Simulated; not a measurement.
Consider K$_{2}$S in the anti-fluorite structure (space group Fm-3m, No. 225; a = 7.336 Å). Axes: x, y, z lie along the cube axes.

The values are results of PBEsol, no spin-orbit coupling, not measurements.

For the base:

```
Quantity    Value
--------  -------
Band gap  2.35 eV
```

Perturbation: the cell is compressed by 1.00 % along z with no lateral relaxation, atoms relaxed at fixed cell.

Q: What happens to the stress and band gap?

A: The stress (xx, yy, zz, yz, xz, xy; compression positive) is (0.13, 0.13, 0.37, 0.00, 0.00, 0.00) GPa; the band gap goes up by 0.017 eV to 2.36 eV.

The cells carry an imposed strain or load. Semilocal Kohn–Sham gaps tend to fall short of experiment. No phonon test of stability was made.
